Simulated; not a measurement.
# A computed series for TiO2: response to strain

Base system: TiO2 in the anatase structure (space group I4_1/amd, No. 141; a = 3.7393 Å, c = 9.4551 Å).

Strains are applied to the cell and any free atomic positions relax.

Computed with plane-wave PAW DFT at the LDA level (unnamed code 420 eV), no SOC.

Candidates:
(a) isotropic strain −0.60 %
(b) isotropic strain −1.20 %
(c) isotropic strain −1.80 %
(d) isotropic strain −3.00 %

Notes on the quantities. energy relative to the base: free energy F.

Problem. Order them by energy relative to the base, lowest first.

Solution. (a) isotropic strain −0.60 % (+2.4 meV/atom), (b) isotropic strain −1.20 % (+10 meV/atom), (c) isotropic strain −1.80 % (+23 meV/atom), (d) isotropic strain −3.00 % (+67 meV/atom)

Whether these cells are dynamically stable was not tested. All final runs are without spin polarisation.
